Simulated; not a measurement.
The parent structure is Ta₂O₅ (space group Pmmm, No. 47; a cell from a computed database, its experimental status unchecked).

```xyz
7
Lattice="3.6700 0.0000 0.0000 0.0000 3.8590 0.0000 0.0000 0.0000 6.4332" Properties=species:S:1:pos:R:3 pbc="T T T"
Ta     1.8350     0.0000     3.2166
Ta     0.0000     0.0000     0.0000
O      1.8350     1.9295     3.2166
O      0.0000     0.0000     4.3697
O      0.0000     0.0000     2.0634
O      0.0000     1.9295     0.0000
O      1.8350     0.0000     0.0000
```

Calculations: PBEsol (PAW, scalar-relativistic without spin-orbit coupling).

Carriers are added at fixed cell with a uniform background, and the atoms are relaxed; the Fermi–Dirac width is that of 300 K.

One change was made to it. Results:

```tsv
quantity	base	after
Fermi level relative to the doped band's edge (positive inside the band; to 0.05 eV)	–	+0.50 eV
gap between the host's bands	0.32 eV	1.59 eV
gap character	indirect	indirect
```

Question: Which of these changes matches the shifts?
(A) holes 1.0×10^22 cm⁻³
(B) holes 2.0×10^22 cm⁻³
(C) electrons 2.0×10^22 cm⁻³

Answer: A, holes 1.0×10^22 cm⁻³. For comparison, the gap between the host's bands in the other runs: electrons 2.0×10^22 cm⁻³ gives 2.52 eV; holes 2.0×10^22 cm⁻³ gives 2.21 eV.

Charged cell with a jellium background: band edges are those of the host's band count, energies are not comparable with the neutral cell, and many-body gap narrowing is missing. Spin-orbit coupling, missing from the scalar runs, can matter with Ta. Whether these cells are dynamically stable was not tested.
